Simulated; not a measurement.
System: MoTe₂ (P-6m2, No. 187, 9 atoms in the cell; start mp-1025576; a measured phase of this formula has another space group). Method: PBEsol (plane waves, PAW).

Run with plane-wave cutoff 520 eV, 12×12×1 k mesh (along the axes of the cell as run), Fermi–Dirac smearing 0.01 eV, no spin polarisation, scalar-relativistic PAW data made under PBE.

Cell (relaxed at this level):

MoTe2 is taken in the hexagonal space group P-6m2 (No. 187), Pearson symbol hP9. Cell: a = b = 3.4930 Å, c = 30.6858 Å, α = β = 90.00°, γ = 120.00°. Te1 on 2g sees 3 Mo at 2.707 Å (trigonal pyramidal). Te2 on 2h is coordinated by 3 Mo at 2.704 Å (trigonal pyramidal). Te3 on 2h is coordinated by 3 Mo at 2.708 Å (trigonal pyramidal). Mo1 on 2g sees 6 Te at 2.704–2.708 Å (trigonal prismatic). Mo2 on 1c has 6 Te at 2.707 Å (trigonal prismatic). (Neighbours: up to the widest gap in distance over summed covalent radii, below 1.35, at either atom; cation-cation and far metal-metal contacts left out.)

Task: What does this level give for the band gap, smallest direct gap on the k points sampled and Γ–Γ gap?

Result: 
- band gap: 0.85 eV
- smallest direct gap on the k points sampled: 1.13 eV
- Γ–Γ gap: 3.08 eV

Note: the cell has widely spaced layers and the level no dispersion term, so their spacing and the moduli can rest on weak binding.

Spin–orbit coupling is not included; with these elements it can move the gap by several tenths of an eV or more.

The computed numbers hold no vibrational or temperature effects.

Computing time: very roughly 90 core-seconds.

A start named mp-… is a Materials Project structure, which need not be a measured phase.

The program is a first-principles code.
